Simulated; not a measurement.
Given:

```
Mg2Ge
1.0
    0.00000     3.03440     3.03440
    3.03440     0.00000     3.03440
    3.03440     3.03440     0.00000
Mg Ge
2 1
Direct
  0.75000   0.75000   0.75000
  0.25000   0.25000   0.25000
  0.00000   0.00000   0.00000
```

Calculation: PBEsol with spin-orbit coupling, rigid bands (plane waves, PAW). Condition of this run: hydrostatic pressure 10 GPa (the target of the relaxation). Cell: cell and atoms relaxed with PBEsol, then loaded as said.

Task: Is this a good metal at this level?

Result: No gap shows at this level, but r2SCAN opens one on the same cell, so the missing gap may be the functional's error (that test had no spin-orbit coupling). N(E_F) = 0.126 states/eV a cell at 300 K and the Drude plasma energy along the best axis is 0.69 eV, against 9 to 13 eV for Cu, Ag and Al at such levels.
